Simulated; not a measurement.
Functionals compared on OH on the 1x1 (10-10) surface of wurtzite AlN (cut with top plane Al + N), one in a 2x1 cell, started at the site 'top Al #2', in the program (plane waves, PAW). The structure was relaxed with PBE; the other rows are single points on it, each with its references at the same level. Cutoff 420 eV (500 eV for r2SCAN). The points keep PBE's geometry, so the relaxation of a polaron and the settling of charge on one site are left out. HSE06 used the coarser mesh 3x3x1.

Model: 34-atom slab, 8.9 Å thick at the start under the adsorbate (thin: gaps and levels are the slab's own), 3x4x1 mesh, Fermi-Dirac 0.01 eV, dipole correction, 16 atoms held, the rest relaxed; no symmetry held; spin-polarised, ending with about 1.0 μB a cell; orders that need a larger cell were not tried, no spin-orbit, no U, no dispersion correction. These notes are the PBE run's. RPBE: The program's check for a lower electronic state was not made. r2SCAN: The program's check for a lower electronic state was not made. HSE06: The program's check for a lower electronic state was not made. Adsorption energies are against H2O(g) − ½ H2(g). A negative adsorption energy means that the adsorbate is more stable on the surface than in its reference.

```
functional  adsorption energy (eV)  magnetic moment of the cell (μB)
----------  ----------------------  --------------------------------
PBE                          -0.21                              1.00
RPBE                         -0.18                              1.00
r2SCAN                           ?                              1.00
HSE06                        -0.31                              1.00
```

Task: Some entries are withheld; supply them.

Result: 
- r2SCAN, adsorption energy (eV): -0.56

The program is a code for electronic structure.
